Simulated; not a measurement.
Starting geometry of a relaxation of a model of amorphous Si32Y4O78 on silicon (001), as a machine-learned potential (CHGNet) left it. It is a model cell: composition and starting density were chosen by hand.

```yaml
crystal:
  lattice:
    - [10.94000, 0.00000, 0.00000]
    - [0.00000, 10.94000, 0.00000]
    - [0.00000, 0.00000, 23.44792]
  atoms:
    - { symbol: Si, position: [0.03241, 0.94299, 0.00292] }
    - { symbol: Si, position: [0.27307, 0.25886, 0.02225] }
    - { symbol: Si, position: [0.97318, 0.57996, 0.99926] }
    - { symbol: Si, position: [0.24163, 0.76442, 0.02854] }
    - { symbol: Si, position: [0.46289, 0.03498, 0.00535] }
    - { symbol: Si, position: [0.73130, 0.22220, 0.01146] }
    - { symbol: Si, position: [0.48090, 0.54621, 0.01591] }
    - { symbol: Si, position: [0.76878, 0.78429, 0.01034] }
    - { symbol: Si, position: [0.13356, 0.14972, 0.07983] }
    - { symbol: Si, position: [0.38274, 0.39835, 0.07467] }
    - { symbol: Si, position: [0.11172, 0.63045, 0.07308] }
    - { symbol: Si, position: [0.37546, 0.89057, 0.07392] }
    - { symbol: Si, position: [0.60711, 0.11686, 0.07185] }
    - { symbol: Si, position: [0.85109, 0.36535, 0.06677] }
    - { symbol: Si, position: [0.62474, 0.65396, 0.06831] }
    - { symbol: Si, position: [0.88755, 0.88515, 0.07539] }
    - { symbol: Si, position: [0.98525, 0.25866, 0.12875] }
    - { symbol: Si, position: [0.24572, 0.00575, 0.13338] }
    - { symbol: Si, position: [0.99734, 0.75293, 0.13437] }
    - { symbol: Si, position: [0.24175, 0.50705, 0.13059] }
    - { symbol: Si, position: [0.49554, 0.25389, 0.13062] }
    - { symbol: Si, position: [0.74423, 0.00023, 0.13000] }
    - { symbol: Si, position: [0.49862, 0.76171, 0.13100] }
    - { symbol: Si, position: [0.73854, 0.50722, 0.12356] }
    - { symbol: Si, position: [0.11191, 0.38087, 0.18655] }
    - { symbol: Si, position: [0.37060, 0.12745, 0.19096] }
    - { symbol: Si, position: [0.12212, 0.87782, 0.19211] }
    - { symbol: Si, position: [0.37064, 0.63182, 0.18762] }
    - { symbol: Si, position: [0.62135, 0.37785, 0.18598] }
    - { symbol: Si, position: [0.86726, 0.12604, 0.18767] }
    - { symbol: Si, position: [0.62336, 0.87694, 0.19130] }
    - { symbol: Si, position: [0.86425, 0.62563, 0.18588] }
    - { symbol: Si, position: [0.98840, 0.99861, 0.24767] }
    - { symbol: Si, position: [0.23419, 0.25221, 0.24387] }
    - { symbol: Si, position: [0.98618, 0.50253, 0.24484] }
    - { symbol: Si, position: [0.24566, 0.74885, 0.24971] }
    - { symbol: Si, position: [0.49152, 0.99332, 0.25069] }
    - { symbol: Si, position: [0.73966, 0.24697, 0.24541] }
    - { symbol: Si, position: [0.49690, 0.50359, 0.24296] }
    - { symbol: Si, position: [0.74697, 0.74648, 0.24828] }
    - { symbol: Si, position: [0.10457, 0.13293, 0.30036] }
    - { symbol: Si, position: [0.35891, 0.38360, 0.29622] }
    - { symbol: Si, position: [0.11126, 0.62617, 0.30287] }
    - { symbol: Si, position: [0.37713, 0.85632, 0.31116] }
    - { symbol: Si, position: [0.62192, 0.11476, 0.30589] }
    - { symbol: Si, position: [0.86223, 0.37522, 0.30016] }
    - { symbol: Si, position: [0.62902, 0.60925, 0.30491] }
    - { symbol: Si, position: [0.86395, 0.87761, 0.30893] }
    - { symbol: Si, position: [0.99987, 0.18468, 0.39912] }
    - { symbol: Si, position: [0.18438, 0.95567, 0.40228] }
    - { symbol: Si, position: [0.99361, 0.75431, 0.36093] }
    - { symbol: Si, position: [0.24522, 0.50928, 0.35609] }
    - { symbol: Si, position: [0.45524, 0.22250, 0.33838] }
    - { symbol: Si, position: [0.70826, 0.96552, 0.36667] }
    - { symbol: Si, position: [0.51805, 0.73430, 0.36450] }
    - { symbol: Si, position: [0.73600, 0.47368, 0.36501] }
    - { symbol: Si, position: [0.86602, 0.14957, 0.82328] }
    - { symbol: Si, position: [0.10876, 0.83099, 0.71595] }
    - { symbol: Si, position: [0.34259, 0.26171, 0.67532] }
    - { symbol: Si, position: [0.75752, 0.49550, 0.49609] }
    - { symbol: Si, position: [0.30018, 0.34485, 0.90119] }
    - { symbol: Si, position: [0.60895, 0.25460, 0.66699] }
    - { symbol: Si, position: [0.76634, 0.42695, 0.83525] }
    - { symbol: Si, position: [0.00810, 0.59328, 0.51859] }
    - { symbol: Si, position: [0.58801, 0.75388, 0.86323] }
    - { symbol: Si, position: [0.76697, 0.67101, 0.77433] }
    - { symbol: Si, position: [0.85670, 0.45452, 0.66853] }
    - { symbol: Si, position: [0.32359, 0.98415, 0.64740] }
    - { symbol: Si, position: [0.82462, 0.00351, 0.93759] }
    - { symbol: Si, position: [0.02858, 0.73806, 0.79845] }
    - { symbol: Si, position: [0.48336, 0.22833, 0.78148] }
    - { symbol: Si, position: [0.71539, 0.90885, 0.48945] }
    - { symbol: Si, position: [0.57397, 0.36602, 0.92151] }
    - { symbol: Si, position: [0.87499, 0.01746, 0.70492] }
    - { symbol: Si, position: [0.77298, 0.79320, 0.65543] }
    - { symbol: Si, position: [0.94509, 0.85323, 0.55730] }
    - { symbol: Si, position: [0.44160, 0.27995, 0.45971] }
    - { symbol: Si, position: [0.43648, 0.99614, 0.87106] }
    - { symbol: Si, position: [0.48755, 0.55722, 0.47489] }
    - { symbol: Si, position: [0.10483, 0.27867, 0.82235] }
    - { symbol: Si, position: [0.35579, 0.62355, 0.90451] }
    - { symbol: Si, position: [0.26638, 0.64435, 0.55551] }
    - { symbol: Si, position: [0.20639, 0.90842, 0.52916] }
    - { symbol: Si, position: [0.14173, 0.43010, 0.43161] }
    - { symbol: Si, position: [0.71936, 0.25307, 0.44771] }
    - { symbol: Si, position: [0.11096, 0.41322, 0.69966] }
    - { symbol: Si, position: [0.00493, 0.51732, 0.87794] }
    - { symbol: Si, position: [0.23050, 0.83763, 0.84395] }
    - { symbol: Y, position: [0.49010, 0.11533, 0.55328] }
    - { symbol: Y, position: [0.57513, 0.95696, 0.74892] }
    - { symbol: Y, position: [0.49173, 0.79701, 0.58258] }
    - { symbol: Y, position: [0.84478, 0.23965, 0.59239] }
    - { symbol: O, position: [0.13066, 0.57645, 0.56020] }
    - { symbol: O, position: [0.99121, 0.93597, 0.72108] }
    - { symbol: O, position: [0.47690, 0.08786, 0.81574] }
    - { symbol: O, position: [0.62018, 0.55328, 0.51276] }
    - { symbol: O, position: [0.10157, 0.31685, 0.75592] }
    - { symbol: O, position: [0.05087, 0.57058, 0.93855] }
    - { symbol: O, position: [0.62906, 0.41428, 0.86030] }
    - { symbol: O, position: [0.81999, 0.11502, 0.98348] }
    - { symbol: O, position: [0.22601, 0.32241, 0.96017] }
    - { symbol: O, position: [0.49381, 0.01815, 0.93326] }
    - { symbol: O, position: [0.87390, 0.53460, 0.53902] }
    - { symbol: O, position: [0.04147, 0.53362, 0.45757] }
    - { symbol: O, position: [0.30038, 0.49066, 0.88507] }
    - { symbol: O, position: [0.31871, 0.95241, 0.57448] }
    - { symbol: O, position: [0.30517, 0.93668, 0.36520] }
    - { symbol: O, position: [0.35590, 0.21243, 0.74021] }
    - { symbol: O, position: [0.59016, 0.94521, 0.52857] }
    - { symbol: O, position: [0.36193, 0.14473, 0.00014] }
    - { symbol: O, position: [0.92251, 0.44323, 0.01275] }
    - { symbol: O, position: [0.47274, 0.42340, 0.44559] }
    - { symbol: O, position: [0.97742, 0.35675, 0.65900] }
    - { symbol: O, position: [0.24349, 0.26139, 0.84844] }
    - { symbol: O, position: [0.47607, 0.32360, 0.65556] }
    - { symbol: O, position: [0.07816, 0.29453, 0.43208] }
    - { symbol: O, position: [0.66778, 0.27178, 0.94983] }
    - { symbol: O, position: [0.65935, 0.75669, 0.61692] }
    - { symbol: O, position: [0.01507, 0.15811, 0.82916] }
    - { symbol: O, position: [0.46157, 0.93313, 0.66141] }
    - { symbol: O, position: [0.61174, 0.84990, 0.38117] }
    - { symbol: O, position: [0.05337, 0.38036, 0.86649] }
    - { symbol: O, position: [0.47901, 0.64829, 0.86736] }
    - { symbol: O, position: [0.21531, 0.98798, 0.47101] }
    - { symbol: O, position: [0.08579, 0.84716, 0.40171] }
    - { symbol: O, position: [0.21329, 0.93542, 0.68442] }
    - { symbol: O, position: [0.57979, 0.21272, 0.47733] }
    - { symbol: O, position: [0.37293, 0.56818, 0.52056] }
    - { symbol: O, position: [0.82340, 0.08394, 0.76325] }
    - { symbol: O, position: [0.85549, 0.49987, 0.87886] }
    - { symbol: O, position: [0.78928, 0.52516, 0.43014] }
    - { symbol: O, position: [0.24043, 0.76745, 0.51477] }
    - { symbol: O, position: [0.81255, 0.28968, 0.81896] }
    - { symbol: O, position: [0.12294, 0.08777, 0.37722] }
    - { symbol: O, position: [0.80499, 0.06535, 0.87313] }
    - { symbol: O, position: [0.73513, 0.00783, 0.43636] }
    - { symbol: O, position: [0.89203, 0.10030, 0.64978] }
    - { symbol: O, position: [0.73425, 0.33645, 0.66994] }
    - { symbol: O, position: [0.78353, 0.69438, 0.70646] }
    - { symbol: O, position: [0.58730, 0.16972, 0.72524] }
    - { symbol: O, position: [0.63699, 0.73549, 0.79268] }
    - { symbol: O, position: [0.73596, 0.88727, 0.95564] }
    - { symbol: O, position: [0.29038, 0.96736, 0.86827] }
    - { symbol: O, position: [0.06970, 0.08028, 0.02194] }
    - { symbol: O, position: [0.75617, 0.52163, 0.78076] }
    - { symbol: O, position: [0.33820, 0.13390, 0.63541] }
    - { symbol: O, position: [0.55715, 0.48219, 0.96239] }
    - { symbol: O, position: [0.36782, 0.25149, 0.51759] }
    - { symbol: O, position: [0.37750, 0.62826, 0.97452] }
    - { symbol: O, position: [0.00211, 0.23494, 0.33018] }
    - { symbol: O, position: [0.48347, 0.66974, 0.43038] }
    - { symbol: O, position: [0.83596, 0.93914, 0.53280] }
    - { symbol: O, position: [0.85884, 0.67359, 0.98382] }
    - { symbol: O, position: [0.05559, 0.60143, 0.82606] }
    - { symbol: O, position: [0.33092, 0.69257, 0.61273] }
    - { symbol: O, position: [0.75044, 0.92533, 0.69167] }
    - { symbol: O, position: [0.75588, 0.34495, 0.50953] }
    - { symbol: O, position: [0.97551, 0.73928, 0.51499] }
    - { symbol: O, position: [0.07661, 0.92737, 0.56280] }
    - { symbol: O, position: [0.90215, 0.80456, 0.62043] }
    - { symbol: O, position: [0.39543, 0.20537, 0.40415] }
    - { symbol: O, position: [0.07996, 0.84568, 0.84445] }
    - { symbol: O, position: [0.26030, 0.73331, 0.89224] }
    - { symbol: O, position: [0.15169, 0.85635, 0.99047] }
    - { symbol: O, position: [0.51389, 0.88257, 0.83877] }
    - { symbol: O, position: [0.96478, 0.95181, 0.94040] }
    - { symbol: O, position: [0.44362, 0.30148, 0.90522] }
    - { symbol: O, position: [0.63908, 0.17357, 0.61000] }
    - { symbol: O, position: [0.22268, 0.33915, 0.66045] }
    - { symbol: O, position: [0.87572, 0.74328, 0.80710] }
```

These are PBE, scalar-relativistic without spin-orbit coupling (plane waves to 420 eV, PAW) values and carry that method's errors. Sampling: the zone centre alone; Fermi-Dirac width 0.05 eV; no spin polarisation. One k-point is coarse where levels lie close to the Fermi energy, as here: forces can move by some tenths of an eV/Å on a denser mesh. The cell may change along c alone.

Bonds are counted up to Si-Si 2.60 Å, Si-Y 3.09 Å, Si-O 2.12 Å, Y-Y 3.74 Å, Y-O 2.82 Å, O-O 1.58 Å. Two cations that share two anions don't count as bonded, nor two that share one unless they lie closer than Si-Si 2.38 Å, Si-Y 3.01 Å, Y-Y 3.64 Å.

Question: What does the relaxation do?

Answer: The energy falls by 53 meV/atom in 32 steps, and the largest force component goes from 2.14 to 0.028 eV/Å. The run converged. The volume changes by -1.0 %, to 2778.1 Å³ (the energy change holds a step of up to some meV/atom where a fresh plane-wave basis is taken at the new cell). Stress components of up to 1.6 GPa stay. Mean coordination at one set of cut-offs (metal atoms count anions alone where O, N, F or Cl are present; crystal and film together): Si 3.80 to 3.86, Y 5.50 to 5.00, O 2.21 to 2.17. A later run seeded with moments kept them and lay lower, so this end isn't the lowest state found.

Question: Which 6 atoms move most, and how (Å, apart from the cell's own change and a common shift)?

Answer: 
| atom | dx | dy | dz |
|---|---|---|---|
| O113 | -1.06 | -0.19 | -1.21 |
| Si84 | -0.90 | 0.31 | -0.76 |
| Si49 | -0.56 | 0.36 | 0.70 |
| O127 | 0.42 | 0.03 | -0.85 |
| Y92 | 0.03 | -0.82 | -0.41 |
| Si67 | -0.03 | -0.81 | 0.10 |
